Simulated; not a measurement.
Step by step: formation energy of BaTiH3 (cubic perovskite, Pm-3m) from the elements

We look at the formation energy of BaTiH3 (cubic perovskite, Pm-3m) from the elements. Reaction: Ti (hcp) + Ba (bcc) + 3/2 H2 (gas) → BaTiH3 (cubic perovskite). Negative: the products are lower in energy. The value is per atom of the solid.

BaTiH3 (cubic perovskite, Pm-3m), 5 atoms in the cell; this is a structure built by hand that this text hasn't matched to a measured one; spin state with PBE: run without spin. Conventional cell: a = b = c = 4.0760 Å, α = β = γ = 90.00°.

Method: PAW, neutral cells at 0 K with nuclei at rest, on structures from PBE. The program runs with its default PAW set. Other levels take these structures, unless marked own geometry. The lattices are those relaxed with PBE, so at other levels the solids can be strained, which adds to the spread. A dispersion term (D3(BJ), or D4 for r2SCAN) was computed beside these levels and is taken off wherever the name lacks it. The runs are scalar-relativistic, without spin-orbit coupling.

Total energies of the cells in eV, at zero smearing width. They compare only within one column; the weights balance every element.

| cell | atoms | weight | r2SCAN | r2SCAN (own geometry) |
|---|---|---|---|---|
| BaTiH3 (cubic perovskite) | 5 | +2 | -8517.73696 | -8517.73710 |
| Ti (hcp) | 2 | −1 | -5008.73695 | -5008.73754 |
| Ba (bcc) | 1 | −2 | -5964.45722 | -5964.45855 |
| H2 (gas) | 2 | −3 | -31.88989 | -31.89131 |

r2SCAN: 2 × (-8517.73696) − (-5008.73695) − 2 × (-5964.45722) − 3 × (-31.88989) = -2.153 eV; dividing by 10 atoms gives -0.22 eV/atom.

r2SCAN (own geometry): 2 × (-8517.73710) − (-5008.73754) − 2 × (-5964.45855) − 3 × (-31.89131) = -2.146 eV; dividing by 10 atoms gives -0.21 eV/atom.

What follows from the r2SCAN value: A formula unit of BaTiH3 has 5 atoms, so it forms with -0.2153 × 5 = -1.077 eV, or -103.9 kJ/mol at 96.485 kJ/mol per eV.
